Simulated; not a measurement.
# LiNbO3: pressure series

Consider ilmenite-type LiNbO3 (space group R-3, No. 148; a = 5.195 Å, c = 14.179 Å (hexagonal axes)), not the ordinary ferroelectric R3c phase.

Cell and atoms are relaxed at each pressure.

All numbers come from PBEsol, scalar-relativistic without spin-orbit coupling.

```json
[
 {"P (GPa)": "-2.00", "V (Å³/atom)": "11.346"},
 {"P (GPa)": "-1.00", "V (Å³/atom)": "11.190"},
 {"P (GPa)": "0.29", "V (Å³/atom)": "11.010"},
 {"P (GPa)": "0.70", "V (Å³/atom)": "10.954"},
 {"P (GPa)": "1.49", "V (Å³/atom)": "10.853"},
 {"P (GPa)": "2.99", "V (Å³/atom)": "10.677"},
 {"P (GPa)": "5.00", "V (Å³/atom)": "10.465"},
 {"P (GPa)": "7.49", "V (Å³/atom)": "10.234"},
 {"P (GPa)": "9.99", "V (Å³/atom)": "10.028"}
]
```

Task: Fit a third-order Birch–Murnaghan equation of state.

Result: Least squares on P(V) = (3B₀/2)[(V₀/V)^(7/3) − (V₀/V)^(5/3)]·[1 + (3/4)(B₀′ − 4)((V₀/V)^(2/3) − 1)] gives V₀ = 11.05 Å³/atom, B₀ = 80 GPa and B₀′ = 5.2.

Load acts through the strain it causes; cell and atoms are relaxed under it. Stability against distortions was not tested. No other phases were tried under pressure.
